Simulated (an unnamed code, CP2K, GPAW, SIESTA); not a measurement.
**Ba3Sr (Fm-3m, 4 atoms in the cell) computed with different codes at matched settings**

Self-consistent single point.

```
Ba3Sr
1.0
    0.00000     5.06997     5.06997
    5.06997     0.00000     5.06997
    5.06997     5.06997     0.00000
Ba Sr
3 1
Direct
  0.25000   0.25000   0.25000
  0.75000   0.75000   0.75000
  0.50000   0.50000   0.50000
  0.00000   0.00000   0.00000
```

Shared settings, as the unnamed code writes them: kpoints.mp_grid.grid = 7 7 7; scf.occupations.method = fermi_dirac; scf.occupations.width = 0.0073 Ry. Potentials and cutoffs stand in the table.

```tsv
code	model	pressure (GPa)	cutoff
GPAW	LDA (Perdew-Wang 92), GPAW PAW datasets LDA (gpaw-data 1.0.1)	-1.68	600 eV
SIESTA	LDA PW92, numerical atomic orbitals DZP, PseudoDojo LDA standard norm-conserving potentials (rewritten from UPF to PSML)	2.10	grid 350 Ry
CP2K	LDA (Pade form), GPW, DZVP-MOLOPT-SR-GTH basis, GTH-PADE potentials (GTH_POTENTIALS)	-0.74	grid 500 Ry
unnamed code	LDA (PW92), PAW files made with PBE	-1.71	default
```

The spread over the programs that give each value: pressure within 3.81 GPa.

SIESTA and CP2K use small atom-centred bases, whose incompleteness enters pressures, forces and empty levels differently from a plane-wave cutoff. The unnamed code's pressure is given at a fixed set of plane waves, as the other plane-wave codes print theirs. In the pressure, SIESTA (by 3.79) lies more than 1 GPa from the median of the plane-wave programs.

The starting cell comes from a database of computed structures (which also holds hypothetical and non-ambient phases and stackings), without a prior relaxation at this level. Its lattice was rescaled by a random factor within 2.5 % of one.

Left out of this page: Elk and FLEUR (not drawn, or without a comparable value).

Keys are those of the unnamed code.
